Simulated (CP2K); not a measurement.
Worked example: self-consistent single point of CrClO (Pmmn, 6 atoms in the cell) in CP2K.

Method of the run: CP2K 2026.2 with LDA (Pade form), GPW, DZVP-MOLOPT-SR-GTH basis, GTH-PADE potentials (GTH_POTENTIALS).

The change in words: lattice scaled by 0.98. Reference geometry:
```yaml
crystal:
  lattice:
    - [3.14861, 0.00000, 0.00000]
    - [0.00000, 3.81630, 0.00000]
    - [0.00000, 0.00000, 7.84908]
  atoms:
    - { symbol: Cr, position: [0.00000, 0.00000, 0.10604], spin: 3.0 }
    - { symbol: Cr, position: [0.50000, 0.50000, 0.89396], spin: 3.0 }
    - { symbol: Cl, position: [0.00000, 0.50000, 0.68142] }
    - { symbol: Cl, position: [0.50000, 0.00000, 0.31858] }
    - { symbol: O, position: [0.50000, 0.00000, 0.94782] }
    - { symbol: O, position: [0.00000, 0.50000, 0.05218] }
```
(The spins are starting values, not results.)

Reference input (self-consistent single point, DFT LDA (Pade form), GPW, DZVP-MOLOPT-SR-GTH basis, GTH-PADE potentials (GTH_POTENTIALS)): UKS = T; CUTOFF = 600 Ry; REL_CUTOFF = 40 Ry; SMEAR/METHOD = FERMI_DIRAC; ELECTRONIC_TEMPERATURE = 116.05 K; KPOINTS/SCHEME = MONKHORST-PACK 5 4 2; GAMMA_CENTERED = T; XC_FUNCTIONAL = PADE; Cr/BASIS_SET = DZVP-MOLOPT-SR-GTH-q14; Cr/POTENTIAL = GTH-PADE-q14; Cl/BASIS_SET = DZVP-MOLOPT-SR-GTH-q7; Cl/POTENTIAL = GTH-PADE-q7. This run's input differs from it in these lines:

```diff
@@ -66,5 +66,5 @@
     &CELL
-      A 3.14860900 0.00000000 0.00000000
-      B 0.00000000 3.81629500 0.00000000
-      C 0.00000000 0.00000000 7.84907800
+      A 3.08563700 0.00000000 0.00000000
+      B 0.00000000 3.73996900 0.00000000
+      C 0.00000000 0.00000000 7.69209600
       PERIODIC XYZ
```

Output, abridged:

```
 SCF WAVEFUNCTION OPTIMIZATION

  Step     Update method      Time    Convergence         Total energy    Change
     1 NoMix/Diag. 0.20E+00      -     0.64852822      -236.2320954391 -2.36E+02
     2 Broy./Diag. 0.20E+00      -     0.07039572      -239.3934593905 -3.16E+00
     3 Broy./Diag. 0.20E+00      -     0.13980959      -237.7733580081  1.62E+00
     4 Broy./Diag. 0.20E+00      -     0.04455227      -235.9419953938  1.83E+00
     5 Broy./Diag. 0.20E+00      -     0.03726591      -236.2654572606 -3.23E-01
     6 Broy./Diag. 0.20E+00      -     0.01412376      -235.4891864049  7.76E-01
   [... 15 lines left out ...]
    22 Broy./Diag. 0.20E+00      -     0.00000284      -235.8261554151  3.65E-05
    23 Broy./Diag. 0.20E+00      -     0.00000278      -235.8261317547  2.37E-05
    24 Broy./Diag. 0.20E+00      -     0.00000156      -235.8261168998  1.49E-05
    25 Broy./Diag. 0.20E+00      -     0.00000069      -235.8261550372 -3.81E-05
  *** SCF run converged in    25 steps ***

  Overlap energy of the core charge distribution:               0.00000000000139
  Self energy of the core charge distribution:               -448.31941646016566
  Core Hamiltonian energy:                                    120.24119672549463
  Hartree energy:                                             124.91643283285468
  Exchange-correlation energy:                                -32.66436813536295
  Electronic entropic energy:                                  -0.00000000000000
  Fermi energy:                                                 0.24728382127167

  Total energy:                                              -235.82615503717795
  Total energy (extrapolated to T->0):                       -235.82615503717795

   [... lines left out ...]

 STRESS| Analytical stress tensor [bar]
 STRESS|                        x                   y                   z
 STRESS|      x        6.98543430993E+04   6.18884073643E-04  -1.74902322448E-04
 STRESS|      y        6.18884073643E-04   5.82648071191E+04  -4.66661493565E-04
 STRESS|      z       -1.74902322448E-04  -4.66661493565E-04   6.17061829623E+04
 STRESS| 1/3 Trace                                             6.32751110602E+04
```

The run converged in 25 iterations. Against the reference run the free energy rises by 10.7 meV/atom, the pressure goes from -2.17 to 6.33 GPa, the largest force goes from 0.088 to 0.677 eV/Å, the gap on the mesh goes from 0.530 to 0.588 eV and the size of the net moment stays at 1.00 μB/atom.

The starting cell comes from a database of computed structures (which also holds hypothetical and non-ambient phases and stackings), without a prior relaxation at this level. Its lattice was rescaled by a random factor within 2.5 % of one. For this run, on top of that: lattice scaled by 0.98. The magnetic order is the one reached from the typed start; others were not searched systematically. Values carry the incompleteness of an atom-centred basis. With a pressure of about 6 GPa the cell is away from its equilibrium volume at this level.

Cost on one core of a shared machine: roughly 30 s.
